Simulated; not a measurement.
The starting structures come from a database of crystals and need not be the phases stable at ambient conditions.

 Where the default PAW files enter, the runs use the earlier of the program's two default sets.

Consider the following.

```yaml
crystal:
  lattice:
    - [4.00390, 0.00000, 0.00000]
    - [0.00000, 5.62318, 0.00000]
    - [0.00000, 0.00000, 4.00390]
  atoms:
    - { symbol: Zn, position: [0.00000, 0.00000, 0.00000] }
    - { symbol: Sn, position: [0.50000, 0.50000, 0.50000] }
    - { symbol: P, position: [0.50000, 0.77294, 0.00000] }
    - { symbol: P, position: [0.00000, 0.22706, 0.50000] }
```

Space group of this cell: P-4m2. The cell is taken as given.

The numbers are results of r2SCAN (plane waves, PAW), not measurements.

The current runs along the normal of the first two printed vectors; no spin-orbit coupling. Scaled by the factor s: the length along the current (ions clamped). Meshes 8×6×8 and 8×6 across the current in all rows.

| s | mean pressure (GPa) | band gap (eV) |
|---|---|---|
| 0.97 | 2.7 | 0.74 |
| 1.00 | 0.2 | 0.87 |
| 1.03 | -1.9 | ? |

**Question.** Take the slope of the band gap against ln s from the two given rows, extrapolate to s = 1.03, and say what the run there gives.

**Answer.** Slope = (0.74 − 0.87) / ln 0.97 = 4.27 eV. The line gives 0.87 + (4.27) × ln 1.03 = 1.00 eV. The run gives 0.60 eV, 0.40 eV under the line, 314 % of the predicted step.
